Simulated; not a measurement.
Pressure series in CdGeAs2

Start from CdGeAs$_{2}$ in the chalcopyrite structure (space group I-42d, No. 122; a = 5.981 Å, c = 11.298 Å).

Cell and atoms are relaxed at each pressure.

Computed with an electronic-structure code, r2SCAN, PAW, cutoff 500 eV, scalar-relativistic without spin-orbit coupling.

| change | band gap | c/a ratio | shortest interatomic distance |
|---|---|---|---|
| base | 0.10 eV | 1.889 | 2.446 Å |
| pressure 0.9 GPa | [?] | 1.887 | 2.435 Å |
| pressure 2.1 GPa | 0.28 eV | 1.884 | 2.421 Å |
| pressure 4.5 GPa | 0.46 eV | 1.877 | 2.397 Å |
| pressure 9 GPa | 0.76 eV | [?] | 2.359 Å |
| pressure 15 GPa | 0.98 eV | [?] | 2.319 Å |
| pressure 22.5 GPa | [?] | 1.753 | 2.279 Å |

Problem. What belongs in the blanks?

Solution. 
- pressure 0.9 GPa, band gap: 0.18 eV
- pressure 9 GPa, c/a ratio: 1.863
- pressure 15 GPa, c/a ratio: 1.837
- pressure 22.5 GPa, band gap: 0.55 eV

Load acts through the strain it causes; cell and atoms are relaxed under it. No phonon test of stability was made. Competing high-pressure phases were not computed. A zero or small gap of CdGeAs2 can be the functional's error rather than a property of the material.
